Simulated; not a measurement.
A calculation on antifluorite K2S returned lattice constant a 7.644 Å, bulk modulus 17.7 GPa, elastic constant C11 33.5 GPa, elastic constant C44 8.81 GPa, Voigt–Reuss–Hill shear modulus 9.91 GPa.

For reference: lattice constant a 7.391 Å (measured, temperature not stated, no zero-point or thermal correction; as tabulated in Syrotyuk et al. (2015), arXiv:1510.06546).

Problem. Which level of theory produced these numbers?
(A) Hartree–Fock
(B) PBE
(C) HSE06
(D) PBEsol

Solution. A, Hartree–Fock

The others give: HSE06 7.422 Å, 19.6 GPa, 35.9 GPa, 9.12 GPa, 10.3 GPa; PBE 7.463 Å, 18.3 GPa, 34.2 GPa, 8.44 GPa, 9.69 GPa; PBEsol 7.337 Å, 20.0 GPa, 36.1 GPa, 8.95 GPa, 10.1 GPa.

Unless a cell is named, each level is at its own relaxed cell (Hartree–Fock 37.22, HSE06 34.07, PBE 34.64, PBEsol 32.91 Å³/atom).

Caveats: the Hartree–Fock cell is over a tenth larger in volume than the measured one, in the same antifluorite structure; Hartree–Fock leaves out electron correlation, and with it the dispersion attraction between ions. The program's density-functional and Hartree–Fock values are scalar-relativistic unless marked +SOC, with PAW data made under PBE.
